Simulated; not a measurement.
Consider MoSi2 (space group I4/mmm, No. 139; a = 3.217 Å, c = 7.875 Å; relaxed with 0.1 eV smearing). Axes: x, y, z lie along a, b, c of the conventional cell.

The values are results of plane-wave PAW DFT at the PBE level (unnamed code 420 eV), no SOC, not measurements.

Strains are applied to the cell and any free atomic positions relax; under biaxial strain the out-of-plane vector relaxes too; under stress the whole cell relaxes.

One change was made to it. Results:

| quantity | base | after |
|---|---|---|
| volume per atom | 13.58 Å³ | 13.56 Å³ |
| energy relative to the base (free energy F) | 0 meV/atom | +0.1 meV/atom |

Question: Name the change that was made.
A) isotropic strain −5.83 %
B) biaxial strain +2.18 %, plane normal [001], relaxed out of plane
C) uniaxial stress, 1 GPa compression along x

Answer: C, uniaxial stress, 1 GPa compression along x. For comparison, the energy relative to the base in the other runs: biaxial strain +2.18 %, plane normal [001], relaxed out of plane gives +18 meV/atom; isotropic strain −5.83 % gives +0.327 eV/atom.

Beyond what the load breaks, stability against distortions was not tested. All final runs are without spin polarisation.
